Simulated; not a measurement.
Data:

```
CELL_PARAMETERS angstrom
     -1.53279     1.53279     3.75223
      1.53279    -1.53279     3.75223
      1.53279     1.53279    -3.75223
ATOMIC_POSITIONS crystal
  Mo 0.00000 0.00000 0.00000
  Si 0.33327 0.33327 0.00000
  Si 0.66673 0.66673 0.00000
```

No spin polarisation.

Method: PBE, no SOC. Γ-centred 25×25×25 mesh, Fermi–Dirac width 0.1 eV.

Q: What band gap does the calculation give?

A: Zero.

Q: What is the computed pressure?

A: 40.8 GPa.

Q: Estimate the space group.

A: I4/mmm (No. 139).

Each relaxation kept the symmetry of its starting cell; stability was not tested. The cell may lie outside the range where this phase exists.
